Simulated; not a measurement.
Take TiAl (space group P4/mmm, No. 123; relaxed with 0.1 eV smearing) as the base.

```
TiAl
1.0
    2.76616     0.00000     0.00000
    0.00000     2.76616     0.00000
    0.00000     0.00000     4.00209
Ti Al
1 1
Cartesian
  0.00000   0.00000   0.00000
  1.38308   1.38308   2.00105
```

Cartesian axes are those of the cell as printed.

The values are results of plane-wave PAW DFT at the LDA level (unnamed code 420 eV), no spin-orbit coupling, not measurements.

For the base:

```
Property                           Result
-----------------------------  ----------
Pressure                          0.0 GPa
Shortest interatomic distance  5.227 bohr
```

Modification: the cell is stretched by 0.50 % along z with no lateral relaxation, atoms relaxed at fixed cell.

**Question.** What happens to the pressure?

**Answer.** The pressure (mean of the normal stresses, compression positive) goes from zero to -0.6 GPa.

**Question.** What does the calculation give for the energy relative to the base after the change?

**Answer.** The energy hardly moves.

The stretched cell carries an imposed strain; the base is relaxed. Stability against distortions was not tested. All final runs are without spin polarisation.
